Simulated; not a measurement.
Band offset of BeTe/CdS (001) on CdS by the potential line-up, from a (001) superlattice of 6 double layers of BeTe and 6 of CdS (both in the zinc blende type), in-plane lattice that of CdS; the cell holds Be6Te6Cd6S6; its two interfaces are unlike, and offsets are their mean (CdS held in this type, which need not be the stable form). Offsets are the edge of CdS less that of BeTe.

Values marked by level come from PBE (plane waves to 420 eV, PAW); r2SCAN (plane waves to 500 eV, PAW); HSE06 (plane waves to 420 eV, PAW). Geometries and values that name no level are of the first. Scalar-relativistic, without spin–orbit coupling; with elements this heavy it can move edges by tenths of an eV. Its k-point mesh 6×6×1, Fermi–Dirac width 0.01 eV. HSE06 ran on meshes of its own (4×4×1, 5×5×4); its edges and gaps are taken over the mesh and over extra points off it, mostly where PBE has its edges.

```
quantity (eV)                                         BeTe    CdS
---------------------------------------------------  -----  -----
valence edge over the bulk's mean potential (HSE06)  0.368  0.264
conduction edge over the same (HSE06)                2.631  2.308
```

In the superlattice the mean electrostatic potential energy in CdS lies -1.090 eV against that in BeTe (PBE).

Task: Work out the offsets and the type of alignment.

Result: Valence: 0.264 − (0.368) + (-1.090) = -1.194 eV. Conduction: 2.308 − (2.631) + (-1.090) = -1.413 eV. The junction is type II (staggered).
